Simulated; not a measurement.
Band-edge transport in semiconductors and insulators: BaF$_{2}$ (Fm-3m) under several functionals (unnamed code without spin-orbit coupling). The PBE cell:

```cif
data_BaF2
_chemical_formula_sum 'Ba1 F2'
_space_group_name_H-M_alt 'P 1'
_space_group_IT_number 1
_cell_length_a 4.41679
_cell_length_b 4.41679
_cell_length_c 4.41679
_cell_angle_alpha 60.000
_cell_angle_beta 60.000
_cell_angle_gamma 60.000
loop_
_space_group_symop_operation_xyz
  'x, y, z'
loop_
_atom_site_label
_atom_site_type_symbol
_atom_site_fract_x
_atom_site_fract_y
_atom_site_fract_z
_atom_site_occupancy
Ba1 Ba 0.00000 0.00000 0.00000 1
F1 F 0.25000 0.25000 0.25000 1
F2 F 0.75000 0.75000 0.75000 1
```

```csv
Functional,cell relaxed with,volume (Å³/atom),band gap,electron conductivity mass,hole conductivity mass,"Seebeck coefficient, n-type 1e19 cm⁻³"
PBE,PBE,20.31,6.73 eV,0.50 mₑ,5.1 mₑ,-212 μV/K
PBEsol,PBEsol,19.27,6.83 eV,0.49 mₑ,4.4 mₑ,-210 μV/K
r2SCAN,PBEsol,19.27,(withheld),(withheld),(withheld),(withheld)
```

Problem. Given the cheaper levels, estimate the r2SCAN row.

Solution. 
- r2SCAN, band gap: 7.53 eV
- r2SCAN, electron conductivity mass: 0.51 mₑ
- r2SCAN, hole conductivity mass: 4.6 mₑ
- r2SCAN, Seebeck coefficient, n-type 1e19 cm⁻³: -215 μV/K

For the band gap, PBE gives 6.73 eV and r2SCAN 7.53 eV: PBE lies 11 % below.

The PBE and r2SCAN rows stand on cells whose volumes differ by 5.4 %, so the difference holds the effect of the cell as well as that of the functional.

Masses are for dilute carriers at 300 K, harmonic means over directions unless an axis is named. Seebeck coefficients are for the stated density at 300 K, with one relaxation time for all states and whether or not that doping can be reached. Spin-orbit coupling is left out.
